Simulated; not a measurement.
The reference is SnTe in the rock salt structure (space group Fm-3m, No. 225).

```
CELL_PARAMETERS angstrom
      0.00000     3.18559     3.18559
      3.18559     0.00000     3.18559
      3.18559     3.18559     0.00000
ATOMIC_POSITIONS crystal
  Te 0.00000 0.00000 0.00000
  Sn 0.50000 0.50000 0.50000
```

Cartesian axes are those of the cell as printed.

All numbers come from r2SCAN, spin-orbit coupling left out, earlier PAW set.

Before the change:

Pressure: 0.0 kbar
Shortest interatomic distance: 3.186 Å

One thing is altered: uniaxial strain ε_yy = −0.85 %, all other strain components held at zero; the atoms relax in the strained cell.

### Question
What does the calculation give for the energy relative to the base after the change?

### Answer
The energy increases by 1.0 meV/atom.

### Question
How does this affect the pressure?

### Answer
The pressure (mean of the normal stresses, compression positive) goes from zero to 3.9 kbar.

Whether these cells are dynamically stable was not tested.
